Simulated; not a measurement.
By hand: energy change on adding H to slab B from H2 (gas)

Consider the energy change on adding H to slab B from H2 (gas). Reaction: cell B + 1/2 H2 (gas) → cell A. A negative value means that the right-hand side lies lower.

A: a slab of TiC (rock salt, Fm-3m) cut along (100), 11 atoms, square cell of 3.06 Å (9.4 Å²), symmetry P4mm, 9.9 Å thick under 16 Å of vacuum, in-plane vectors held at the crystal's; planes from bottom to top: TiC × 5 | H, its two faces unlike (dipole correction applied); added, foreign or displaced atoms, above the top plane: H bound to 1 C at 1.13 Å; against B it holds H more, on a cell with two atoms a plane. Spin state of A with PBE: no moments.

B: a slab of TiC (rock salt, Fm-3m) cut along (100), 10 atoms, square cell of 3.06 Å (9.4 Å²), symmetry P4/mmm, 8.7 Å thick under 16 Å of vacuum, in-plane vectors held at the crystal's; planes from bottom to top: TiC × 5; all atoms within 0.5 Å of the crystal's sites, so no reconstruction; spin state with PBE: run without spin.

Setting: static, neutral cells (PAW) whose structures rest at the PBE level. The program runs with its default PAW set. Other levels take these structures. The lattices are those relaxed with PBE, so at other levels the solids can be strained, which adds to the spread. The D4 dispersion term computed beside r2SCAN is taken off; RPBE was run without one. Cell A has symmetry P4mm and got no random move, so less symmetric positions, which may lie lower, weren't tried.

Total energies of the cells in eV, at zero smearing width. They compare only within one column; the weights balance every element.

```csv
cell,atoms,weight,r2SCAN,RPBE
A: TiC(100) slab with H,11,+1,-13804.05770,-13803.63568
B: TiC(100) slab,10,−1,-13787.96397,-13787.60108
H2 (gas),2,−1/2,-31.88989,-32.07150
```

r2SCAN: (-13804.05770) − (-13787.96397) − 1/2 × (-31.88989) = -0.149 eV.

RPBE: (-13803.63568) − (-13787.60108) − 1/2 × (-32.07150) = 0.001 eV.

What follows from the r2SCAN value: Per mole of the reaction as written, -0.149 eV × 96.485 = -14.4 kJ.
